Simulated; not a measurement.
Start from an 18-atom supercell of TiSi2 (space group Cmcm, No. 63) at its relaxed geometry.

```yaml
crystal:
  lattice:
    - [1.75744, -6.67398, -3.55712]
    - [7.02975, 0.00000, -3.55712]
    - [-1.75744, -6.67398, 3.55712]
  atoms:
    - { symbol: Si, position: [0.77329, 0.58333, 0.10663] }
    - { symbol: Si, position: [0.10663, 0.91667, 0.77329] }
    - { symbol: Si, position: [0.43996, 0.25000, 0.43996] }
    - { symbol: Si, position: [0.22671, 0.41667, 0.89337] }
    - { symbol: Si, position: [0.56004, 0.75000, 0.56004] }
    - { symbol: Si, position: [0.89337, 0.08333, 0.22671] }
    - { symbol: Si, position: [0.08376, 0.58333, 0.41709] }
    - { symbol: Si, position: [0.41709, 0.91667, 0.08376] }
    - { symbol: Si, position: [0.75043, 0.25000, 0.75043] }
    - { symbol: Si, position: [0.91624, 0.41667, 0.58291] }
    - { symbol: Si, position: [0.24957, 0.75000, 0.24957] }
    - { symbol: Si, position: [0.58291, 0.08333, 0.91624] }
    - { symbol: Ti, position: [0.43582, 0.58333, 0.76915] }
    - { symbol: Ti, position: [0.76915, 0.91667, 0.43582] }
    - { symbol: Ti, position: [0.10248, 0.25000, 0.10248] }
    - { symbol: Ti, position: [0.56418, 0.41667, 0.23085] }
    - { symbol: Ti, position: [0.89752, 0.75000, 0.89752] }
    - { symbol: Ti, position: [0.23085, 0.08333, 0.56418] }
```

Calculations: PBEsol (plane waves to 420 eV, PAW, scalar-relativistic without spin-orbit coupling).

Before the change:

The pressure comes out as 0.0 GPa.

Perturbation: a neutral Ti on the Si site at (0.77329, 0.58333, 0.10663), the first atom listed (antisite), atoms relaxed at fixed cell, starting from a slightly rattled geometry.

Task: How does this affect the pressure?

Result: The pressure goes from zero to 3.2 GPa.

Task: Estimate the effect on the largest displacement of a host atom from its site in the perfect cell.

Result: The largest displacement of a host atom from its site in the perfect cell is 0.19 Å.

Task: Predict the new shift of the substituted atom off its lattice site.

Result: The shift of the substituted atom off its lattice site comes out as 0.56 Å.

The cell is small, so the values are those of an ordered compound at a high defect concentration; dilute-limit values will differ. All final runs are without spin polarisation. The defect cell is not spin-polarised.

The program is an electronic-structure code.
